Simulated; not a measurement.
# Pressure series in BiOF

The reference is BiOF (space group P4/nmm, No. 129; a = 3.737 Å, c = 6.163 Å).

Cell and atoms are relaxed at each pressure.

All numbers come from PBEsol (PAW; 420 eV plane waves; without spin-orbit coupling).

```json
[
 {"variant": "base", "band gap": "3.17 eV", "volume per atom": "14.34 Å³", "width of the top valence band": "1.04 eV"},
 {"variant": "pressure −2 GPa", "band gap": "3.11 eV", "volume per atom": "14.64 Å³", "width of the top valence band": "1.07 eV"},
 {"variant": "pressure −1 GPa", "band gap": "?", "volume per atom": "14.48 Å³", "width of the top valence band": "1.08 eV"},
 {"variant": "pressure 3 GPa", "band gap": "?", "volume per atom": "13.96 Å³", "width of the top valence band": "1.05 eV"},
 {"variant": "pressure 7 GPa", "band gap": "3.36 eV", "volume per atom": "13.52 Å³", "width of the top valence band": "1.07 eV"},
 {"variant": "pressure 15 GPa", "band gap": "3.54 eV", "volume per atom": "12.83 Å³", "width of the top valence band": "1.10 eV"},
 {"variant": "pressure 30 GPa", "band gap": "3.78 eV", "volume per atom": "11.90 Å³", "width of the top valence band": "1.16 eV"},
 {"variant": "pressure 50 GPa", "band gap": "?", "volume per atom": "11.03 Å³", "width of the top valence band": "1.30 eV"}
]
```

Complete the table.


- pressure −1 GPa, band gap: 3.14 eV
- pressure 3 GPa, band gap: 3.26 eV
- pressure 50 GPa, band gap: 3.82 eV

The width of the top valence band scatters by a few hundredths of an eV between −2 and 7 GPa, so only its rise at higher pressure should be read as a trend. Spin-orbit coupling, missing from the scalar runs, can matter with Bi. Load acts through the strain it causes; cell and atoms are relaxed under it. Whether these cells are dynamically stable was not tested. Competing high-pressure phases were not computed.
